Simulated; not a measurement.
A geometry from early in the relaxation of a constructed model of the (111)A surface of zinc-blende GaSb, Ga-terminated, Ga trimer, 2x2 (bottom of the slab: 3 H on 4 bottom sites).

Host crystal: zinc-blende GaSb, a metal or without a clear band gap (PBE, scalar-relativistic without spin-orbit coupling).

```xyz
38
Lattice="8.7860 0.0000 0.0000 -4.3930 7.6089 0.0000 0.0000 0.0000 32.0000" Properties=species:S:1:pos:R:3 pbc="T T T"
Sb     0.0000     0.0000     9.8680
Sb     4.3930     0.0000     9.8680
Sb    -2.1965     3.8044     9.8680
Sb     2.1965     3.8044     9.8680
Ga     2.1965     1.2681    10.7647
Ga     6.5895     1.2681    10.7647
Ga     0.0000     5.0726    10.7647
Ga     4.3930     5.0726    10.7647
Sb     2.1965     1.2681    13.4548
Sb     6.5895     1.2681    13.4548
Sb     0.0000     5.0726    13.4548
Sb     4.3930     5.0726    13.4548
Ga     0.0000     2.5363    14.3515
Ga     4.3930     2.5363    14.3515
Ga    -2.1965     6.3407    14.3515
Ga     2.1965     6.3407    14.3515
Sb     0.0000     2.5363    17.0417
Sb     4.3930     2.5363    17.0417
Sb    -2.1965     6.3407    17.0417
Sb     2.1965     6.3407    17.0417
Ga     0.0000     0.0000    17.9384
Ga     4.3930     0.0000    17.9384
Ga    -2.1965     3.8044    17.9384
Ga     2.1965     3.8044    17.9384
Sb     0.0000     0.0000    20.6285
Sb     4.3930     0.0000    20.6285
Sb    -2.1965     3.8044    20.6285
Sb     2.1965     3.8044    20.6285
Ga     2.1965     1.2681    21.5252
Ga     6.5895     1.2681    21.5252
Ga     0.0000     5.0726    21.5252
Ga     4.3930     5.0726    21.5252
H      0.0000     0.0000     8.1080
H      4.3930     0.0000     8.1080
H     -2.1965     3.8044     8.1080
Ga     3.1730     0.7044    23.8920
Ga     0.0000     6.2001    23.8920
Ga     5.6130     0.7044    23.8920
```

Slab: 38 atoms, 15.8 Å thick at the start with caps and adatoms; k 3x3x1, smearing 0.025 eV, dipole-corrected; one frame; symmetry of the start imposed; no spin (no spin-polarised run to compare, though such a face may carry moments), no spin-orbit, no U.

Question: Which of the free atoms feel forces over three tenths of the largest in PBE, and what are they? Held atoms (counted from 1): 9, 10, 11, 12, 13, 14, 15, 16.

Answer: 

| atom | Fx (eV/Å) | Fy | Fz |
|---|---|---|---|
| Ga38 | 1.44 | 0.83 | -0.56 |
| Ga36 | -1.44 | 0.83 | -0.53 |
| Ga37 | 0.00 | -1.66 | -0.53 |
| Ga5 | -0.01 | 0.68 | -0.11 |
| Ga7 | 0.59 | -0.35 | -0.11 |
| Ga8 | -0.57 | -0.33 | -0.09 |
| Ga30 | 0.25 | 0.15 | 0.57 |
| Ga29 | -0.23 | 0.12 | 0.56 |
| Ga31 | -0.01 | -0.26 | 0.56 |
| Sb4 | 0.00 | 0.00 | -0.54 |
| H33 | -0.01 | 0.01 | 0.53 |
| H34 | 0.01 | 0.01 | 0.53 |
| H35 | 0.00 | -0.01 | 0.53 |
